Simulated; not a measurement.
## GaSb (zinc blende type) under epitaxial strain on (001)

In-plane vectors held, the normal and the atoms relaxed at PBE; strains carry about 0.1 % of mesh error. Materials are held in the type named, stable or not.

Values marked by level come from PBE (plane waves to 420 eV, PAW); r2SCAN (plane waves to 500 eV, PAW); PBE with spin-orbit coupling (plane waves to 420 eV, PAW); HSE06 (plane waves to 420 eV, PAW); HSE06 with spin-orbit coupling (plane waves to 420 eV, PAW). Geometries and values that name no level are of the first. Values not marked SOC have no spin–orbit coupling. HSE06 ran on meshes of its own (5×5×3, 4×4×3, 4×4×4); its edges and gaps are taken over the mesh and over extra points off it, mostly where PBE has its edges.

```csv
in-plane lattice of,strain a1 (%),strain a2 (%),strain along the normal (%),PBE gap (eV),HSE06 gap (eV),HSE06+SOC gap (eV)
InP -2 %,-6.01,-6.01,+4.97,0.00,0.67,–
InP -1 %,-5.05,-5.05,+4.17,0.00,0.65,0.42
InP,-4.09,-4.09,+3.34,0.00,0.63,0.41
GaSb -3 %,-2.89,-2.89,+2.34,0.00,0.59,–
AlSb -3 %,-2.80,-2.80,+2.27,0.00,–,–
GaSb -2 %,-1.89,-1.89,+1.50,0.00,0.55,0.32
InP +3 %,-1.22,-1.22,+0.92,0.00,0.52,–
GaSb -1 %,-0.89,-0.89,+0.67,0.00,0.50,–
AlSb,+0.20,+0.20,-0.34,0.00,–,–
AlSb +2 %,+2.21,+2.21,-2.05,0.00,–,–
AlSb +3 %,+3.21,+3.21,___,0.00,–,–
InSb,+6.87,+6.87,-6.30,0.00,0.12,–
InSb +1 %,+7.94,+7.94,-7.34,0.00,0.14,–
InSb +3 %,+10.07,+10.07,-9.64,0.00,0.00,–
```

Some entries are withheld; supply them.


- AlSb +3 %, strain along the normal (%): -2.92
